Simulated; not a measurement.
**wurtzite BeO: the defect V_O+V_O**

Calculation: PBE, PAW (plane waves to 420 eV). The supercell holds 96 host sites (3×2×2 repeats of the 8-atom orthorhombic cell), with a 2×2×2 shifted k-point sampling for the final energies. Sites at the start: the O site; O 2.70 Å away. Energies of charged states are corrected for periodic images (point charge plus alignment at distant sites). Dielectric constants: PBE linear response of the host. These values are not converged in cell size to better than tenths of an eV.  Spin–orbit coupling is left out. Each state is the lowest found from its start.

```json
[
 {"charge": "+4", "moment (μB)": "not spin-polarised", "largest move off a lattice site (Å)": "0.93", "image correction with alignment (eV)": "3.26"},
 {"charge": "+2", "moment (μB)": "not spin-polarised", "largest move off a lattice site (Å)": "0.53", "image correction with alignment (eV)": "0.58"},
 {"charge": "+1", "moment (μB)": "1.0", "largest move off a lattice site (Å)": "0.26", "image correction with alignment (eV)": "0.02"},
 {"charge": "0", "moment (μB)": "not spin-polarised", "largest move off a lattice site (Å)": "0.10", "image correction with alignment (eV)": "0.00"}
]
```

Transition levels above the valence-band maximum: ε(+2/+1) = 2.74 eV; ε(+1/0) = 2.94 eV. With a charge missing or unsettled, these needn't be thermodynamic levels.

Flagged in the runs: a host whose relaxation on this sampling wasn't shown to rest.

All states together cost roughly 90 core-minutes.
